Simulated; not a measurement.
# Alloy series in TiC

The reference is TiC in the rock salt structure (space group Fm-3m, No. 225; a = 4.333 Å).

The other end (x = 1) is TiGe in the rock salt structure (space group Fm-3m, No. 225; a hypothetical phase, not in the database extracts checked): 17.51 Å³/atom, gap zero; this end may not be an ambient phase.

Ge replaces a fraction x of C; each row is one arrangement (x, atoms in the cell, starting space group or random), fully relaxed.

All numbers come from PBE (PAW; 420 eV plane waves; no SOC).

| Ge fraction x | volume per atom (Å³/atom) |
|---|---|
| 0 | 10.169 |
| 0.333 (P-3m1, 6 atoms) | 12.472 |
| 0.5 (P4/nmm, 8 atoms) | 13.688 |
| 0.5 (R-3m, 4 atoms) | 13.588 |
| 0.75 (C2/m, 8 atoms) | ? |
| 1 | 17.511 |

### Question
Fit V(x) = (1 − x) V(0) + x V(1) − b x(1 − x) with the ends held (b = 0 is Vegard's rule) to the rows shown and predict the withheld row.

### Answer
Least squares on the printed values gives b = 0.76 Å³/atom, against 15.675 Å³/atom from the straight line alone (largest residual 0.062 Å³/atom); this predicts 15.533 Å³/atom, and the run gives 14.903 Å³/atom, 0.630 lower.

These are small ordered cells, not random alloys; other orderings at the same x differ. Whether these cells are dynamically stable was not tested. The final runs are not spin-polarised. Under x(Ge) = 0.333, 6 atoms, P-3m1, x(Ge) = 0.5, 4 atoms, R-3m and x(Ge) = 0.75, 8 atoms, C2/m the cell changed shape so far that it is another structure.
